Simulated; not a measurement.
An input (PBEsol, spin-orbit coupling left out):

Input:
```yaml
crystal:
  lattice:
    - [5.1048949872, 0, 0]
    - [-2.5524474936, 4.4209687426, 0]
    - [0, 0, 3.9973237267]
  atoms:
    - { symbol: Mn, position: [0.8431410134, 0.1568589866, 0.75] }
    - { symbol: Mn, position: [0.3137179731, 0.1568589866, 0.75] }
    - { symbol: Mn, position: [0.8431410134, 0.6862820269, 0.75] }
    - { symbol: Mn, position: [0.1568589866, 0.8431410134, 0.25] }
    - { symbol: Mn, position: [0.6862820269, 0.8431410134, 0.25] }
    - { symbol: Mn, position: [0.1568589866, 0.3137179731, 0.25] }
    - { symbol: Ir, position: [0.3333333333, 0.6666666667, 0.75] }
    - { symbol: Ir, position: [0.6666666667, 0.3333333333, 0.25] }
basis: { ecutwfc: 420, ecutrho_ratio: 4, xc_grid: 2, fft_grid_basis: typed }
kpoints: { mp_grid: { grid: [11, 11, 12] } }
hamiltonian:
  xc: pbesol
  dispersion: none
  pseudopotentials: { kind: paw }
scf: { occupations: { method: fermi_dirac, width: 0.05 }, convergence: { dr2_threshold: 0.0000000008 } }
output: { forces: true, stress: true }
checkpoint: { write: state.ck, write_every: 1000 }
```

Question: Which set-up lines will the program print for symmetry, k-points, plane waves at Γ and bands?

Answer: Space group P63/mmc (ITA 194) with 24 operations, k-points 112 of 1452, 1783 plane waves at Γ, 75 bands.

Relaxations keep the symmetry of their start, so a distortion to a lower symmetry or another phase is not found. This input runs without spin polarisation, on a cell from an earlier relaxation that started from ↑↑↑↓↓↓ moments on Mn and lost them. The hexagonal cell is a generated one: real Mn₃Ir is a cubic antiferromagnet.
